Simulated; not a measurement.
H on the 1x1 (001) (indexed on the two-atom tetragonal cell) surface of TiAl (cut with top plane Ti), one in a 2x2 cell: adsorption energies (eV for each) against ½ H2(g) (plane waves, PAW). Structures relaxed with PBE; the other functionals are single points on them, with slab and gas at the same level. No dispersion, zero-point or thermal terms. Rows are starts at which the adsorbate stayed.

Set-up: 21 atoms, 7.9 Å thick at the start under the adsorbate (thin: gaps and levels are the slab's own); mesh 5x5x1; 0.1 eV smearing; dipole correction on; 8 atoms held, the rest relaxed; each run with such symmetry as its start has; no spin, no spin-orbit, no U, no dispersion correction.

```tsv
site	PBE	RPBE	r2SCAN
top Ti	-0.09	-0.02	-0.14
hollow Ti-Ti-Ti-Ti over Al at depth 1.9 Å	-1.06	-0.95	-1.19
bridge Ti-Ti (span 2.8 Å)	-0.79	-0.68	-0.90
```

RPBE moves the energies by 0.10 eV on average against PBE and puts 'hollow Ti-Ti-Ti-Ti over Al at depth 1.9 Å' lowest, as PBE does. r2SCAN moves the energies by -0.10 eV on average against PBE and puts 'hollow Ti-Ti-Ti-Ti over Al at depth 1.9 Å' lowest, as PBE does.

The program is a first-principles code.
